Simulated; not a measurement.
Consider Mg2Si (space group Fm-3m, No. 225; a = 6.338 Å).

Calculations: DFT with r2SCAN, PAW potentials and a 500 eV plane-wave cutoff, no spin-orbit coupling.

For the base:

```
Property               Value
-------------------  -------
Band gap             0.45 eV
Lattice parameter a  6.338 Å
```

One thing is altered: cell and atoms relaxed at a pressure of 30 GPa.

Q: Estimate the effect on the band gap.

A: The band gap goes from 0.45 eV to zero.

Q: How does this affect the lattice parameter a?

A: The lattice parameter a decreases by 0.588 Å to 5.750 Å.

Load acts through the strain it causes; cell and atoms are relaxed under it. No phonon test of stability was made. Competing high-pressure phases were not computed. The final runs are not spin-polarised. Gaps under 0.05 eV, about the width of the smearing, are given as zero. The zero or small gap of Mg2Si under pressure 30 GPa can change with the level of theory.
